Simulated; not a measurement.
The work function (top / bottom face where they differ) in a series of structures.

Cell A: a slab of Y (hcp, P6₃/mmc) cut along (0001), 9 atoms, hexagonal cell of 3.65 Å (11.6 Å²), symmetry P-6m2, 22.7 Å thick under 16 Å of vacuum, in-plane vectors held at the crystal's; planes from bottom to top: Y × 9; all atoms within 0.5 Å of the crystal's sites, so no reconstruction; spin state with PBE: run without spin, k-point mesh 15×15×1.
```yaml
crystal:
  lattice:
    - [3.65250, 0.00000, 0.00000]
    - [1.82625, 3.16315, 0.00000]
    - [0.00000, 0.00000, 38.20414]
  atoms:
    - { symbol: Y, position: [0.00000, 0.00000, 0.20310] }
    - { symbol: Y, position: [0.66667, 0.66667, 0.27566] }
    - { symbol: Y, position: [0.00000, 0.00000, 0.35078] }
    - { symbol: Y, position: [0.66667, 0.66667, 0.42534] }
    - { symbol: Y, position: [0.00000, 0.00000, 0.50000] }
    - { symbol: Y, position: [0.66667, 0.66667, 0.57466] }
    - { symbol: Y, position: [0.00000, 0.00000, 0.64922] }
    - { symbol: Y, position: [0.66667, 0.66667, 0.72434] }
    - { symbol: Y, position: [0.00000, 0.00000, 0.79690] }
```

Cell B: a slab of Zr (hcp, P6₃/mmc) cut along (0001), 9 atoms, hexagonal cell of 3.23 Å (9.0 Å²), symmetry P-6m2, 20.5 Å thick under 16 Å of vacuum, in-plane vectors held at the crystal's; planes from bottom to top: Zr × 9; all atoms within 0.5 Å of the crystal's sites, so no reconstruction; spin state with PBE: run without spin, k-point mesh 16×16×1.
```xyz
9
Lattice="3.2306 0.0000 0.0000 1.6153 2.7978 0.0000 0.0000 0.0000 36.6627" Properties=species:S:1:pos:R:3 pbc="T T T"
Zr     0.0000     0.0000     8.0814
Zr     3.2306     1.8652    10.5173
Zr     0.0000     0.0000    13.1567
Zr     3.2306     1.8652    15.7462
Zr     0.0000     0.0000    18.3314
Zr     3.2306     1.8652    20.9166
Zr     0.0000     0.0000    23.5060
Zr     3.2306     1.8652    26.1455
Zr     0.0000     0.0000    28.5813
```

Cell C: a slab of Nb (bcc, Im-3m) cut along (110), 9 atoms, oblique cell of 3.31 × 2.87 Å (7.8 Å²), symmetry Cmmm, 18.5 Å thick under 16 Å of vacuum, in-plane vectors held at the crystal's; planes from bottom to top: Nb × 9; all atoms within 0.5 Å of the crystal's sites, so no reconstruction; spin state with PBE: run without spin, k-point mesh 17×20×1.
```yaml
crystal:
  lattice:
    - [3.31152, 0.00000, 0.00000]
    - [1.65576, 2.34160, 0.00000]
    - [0.00000, 0.00000, 34.73280]
  atoms:
    - { symbol: Nb, position: [0.00000, 0.00000, 0.23332] }
    - { symbol: Nb, position: [0.50000, 0.00000, 0.29769] }
    - { symbol: Nb, position: [0.00000, 0.00000, 0.36550] }
    - { symbol: Nb, position: [0.50000, 0.00000, 0.43263] }
    - { symbol: Nb, position: [0.00000, 0.00000, 0.50000] }
    - { symbol: Nb, position: [0.50000, 0.00000, 0.56737] }
    - { symbol: Nb, position: [0.00000, 0.00000, 0.63450] }
    - { symbol: Nb, position: [0.50000, 0.00000, 0.70231] }
    - { symbol: Nb, position: [0.00000, 0.00000, 0.76668] }
```

Cell D: a slab of Rh (fcc, Fm-3m) cut along (111), 9 atoms, hexagonal cell of 2.71 Å (6.4 Å²), symmetry P-3m1, 17.6 Å thick under 16 Å of vacuum, in-plane vectors held at the crystal's; planes from bottom to top: Rh × 9; all atoms within 0.5 Å of the crystal's sites, so no reconstruction; spin state with PBE: run without spin, k-point mesh 20×20×1.
```
Rh
1.0
    2.70958     0.00000     0.00000
    1.35479     2.34656     0.00000
    0.00000     0.00000    33.69889
Rh
9
Direct
  0.33333   0.33333   0.23885
  0.66667   0.66667   0.30326
  0.00000   0.00000   0.36845
  0.33333   0.33333   0.43434
  0.66667   0.66667   0.50000
  0.00000   0.00000   0.56566
  0.33333   0.33333   0.63155
  0.66667   0.66667   0.69674
  0.00000   0.00000   0.76115
```

Cell E: a slab of Pd (fcc, Fm-3m) cut along (111), 9 atoms, hexagonal cell of 2.79 Å (6.7 Å²), symmetry P-3m1, 18.2 Å thick under 16 Å of vacuum, in-plane vectors held at the crystal's; planes from bottom to top: Pd × 9; all atoms within 0.5 Å of the crystal's sites, so no reconstruction; spin state with PBE: run without spin, k-point mesh 19×19×1.
```xyz
9
Lattice="2.7900 0.0000 0.0000 1.3950 2.4162 0.0000 0.0000 0.0000 34.2242" Properties=species:S:1:pos:R:3 pbc="T T T"
Pd     1.3950     0.8054     8.0065
Pd     2.7900     1.6108    10.2873
Pd     0.0000     0.0000    12.5569
Pd     1.3950     0.8054    14.8340
Pd     2.7900     1.6108    17.1121
Pd     0.0000     0.0000    19.3902
Pd     1.3950     0.8054    21.6673
Pd     2.7900     1.6108    23.9369
Pd     0.0000     0.0000    26.2178
```

Cell F: a slab of Ag (fcc, Fm-3m) cut along (111), 9 atoms, hexagonal cell of 2.93 Å (7.4 Å²), symmetry P-3m1, 19.1 Å thick under 16 Å of vacuum, in-plane vectors held at the crystal's; planes from bottom to top: Ag × 9; all atoms within 0.5 Å of the crystal's sites, so no reconstruction; spin state with PBE: run without spin, k-point mesh 18×18×1.
```yaml
crystal:
  lattice:
    - [2.93298, 0.00000, 0.00000]
    - [1.46649, 2.54003, 0.00000]
    - [0.00000, 0.00000, 35.15812]
  atoms:
    - { symbol: Ag, position: [0.33333, 0.33333, 0.22861] }
    - { symbol: Ag, position: [0.66667, 0.66667, 0.29636] }
    - { symbol: Ag, position: [0.00000, 0.00000, 0.36399] }
    - { symbol: Ag, position: [0.33333, 0.33333, 0.43199] }
    - { symbol: Ag, position: [0.66667, 0.66667, 0.50000] }
    - { symbol: Ag, position: [0.00000, 0.00000, 0.56801] }
    - { symbol: Ag, position: [0.33333, 0.33333, 0.63601] }
    - { symbol: Ag, position: [0.66667, 0.66667, 0.70364] }
    - { symbol: Ag, position: [0.00000, 0.00000, 0.77139] }
```

Computed with an electronic-structure code (plane waves, PAW), the program's default PAW set, cutoff 420 eV. The structures are at rest with PBE, within the held lattices. Neutral cells; Fermi-Dirac smearing of at most 0.10 eV in the solids, energies taken to zero width. The structures are the rest points that the relaxations reached, not proven lowest. No correction for cell size. The runs are scalar-relativistic, without spin-orbit coupling. A dispersion term ran beside these levels; it doesn't touch the electrons. Vacuum level less Fermi level; the slabs are metallic.

Problem. Give the work function (top / bottom face where they differ) (eV) at the level PBE, cell by cell.

Solution. 
```json
[
 {"system": "A", "PBE": "3.35"},
 {"system": "B", "PBE": "4.17"},
 {"system": "C", "PBE": "4.49"},
 {"system": "D", "PBE": "5.14"},
 {"system": "E", "PBE": "5.22"},
 {"system": "F", "PBE": "4.41"}
]
```

With PBE the top face's value is lowest for A and highest for E.

The program is a quantum-chemistry and plane-wave code.
